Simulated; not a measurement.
Mg2Si under a change: uniaxial stress, 2 GPa tension along x

Start from Mg$_{2}$Si (space group Fm-3m, No. 225; a = 6.3644 Å). Axes: x, y, z lie along the cube axes.

Perturbation: uniaxial stress, 2 GPa tension along x; all other stress components relax to zero.

The values are results of PBE (PAW, no spin-orbit coupling), earlier PAW set, not measurements. k-mesh 9×9×9 (Γ-centred); smearing 0.05 eV (Fermi–Dirac).

The space group goes from Fm-3m (No. 225) to I4/mmm (No. 139) and the shortest interatomic distance grows by 0.012 Å to 2.768 Å. The energy goes up by 2.6 meV/atom and the band gap shrinks by 0.05 eV (0.22 eV → 0.17 eV). The gap character comes out as indirect, Γ → X and the smallest direct gap drops by 0.11 eV (1.84 eV → 1.73 eV). The valence-band top at Γ (three highest levels, from the VBM) goes from 0.00, 0.00, 0.00 eV to 0.00, 0.00, -0.10 eV and the valley order (the lowest conduction-band minima on the path, energy above the VBM, named in the base's zone) changes from X along ⟨100⟩ 0.22 eV; L along ⟨111⟩ 1.24 eV to X along [010] 0.17 eV; X along [100] 0.26 eV; L along [111] 1.14 eV. The strain response (xx, yy, zz) amounts to (+1.90, −0.31, −0.31) % and the secant Young's modulus along x comes out as 110 GPa. The mean lateral Poisson ratio amounts to 0.16.

Stability under load was not tested beyond the relaxation. The zero or small gap of Mg2Si can change with the level of theory. Labels are those of the standard path for the cell's own space group.
